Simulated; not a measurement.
# NiPt: response to strain

Start from NiPt (space group P4/mmm, No. 123; ferromagnetic; a cell from a computed database, its experimental status unchecked; relaxed with 0.1 eV smearing).

```
NiPt
1.0
    2.68135     0.00000     0.00000
    0.00000     2.68135     0.00000
    0.00000     0.00000     3.57062
Ni Pt
1 1
Direct
  0.50000   0.50000   0.50000
  0.00000   0.00000   0.00000
```

Cartesian axes are those of the cell as printed.

Strains are applied to the cell and any free atomic positions relax.

Level of theory: PBEsol, spin-orbit coupling left out.

Computed cases, in order: uniaxial strain ε_zz = −4.70 %; uniaxial strain ε_zz = −0.71 %; the unstrained base; uniaxial strain ε_zz = +1.18 %.

### Question
Between which two neighbouring cases do the magnetic moments vanish or appear?

### Answer
Between uniaxial strain ε_zz = −4.70 % (non-magnetic) and uniaxial strain ε_zz = −0.71 % (ferromagnetic). The whole series: uniaxial strain ε_zz = −4.70 %: non-magnetic; uniaxial strain ε_zz = −0.71 %: ferromagnetic; the unstrained base: ferromagnetic; uniaxial strain ε_zz = +1.18 %: ferromagnetic.

The magnetic state is the one reached from the starting moments; the real material's order can differ, and small cells can't hold many antiferromagnetic ones. No phonon test of stability was made. Seeded moments were not kept for uniaxial strain ε_zz = −4.70 %.
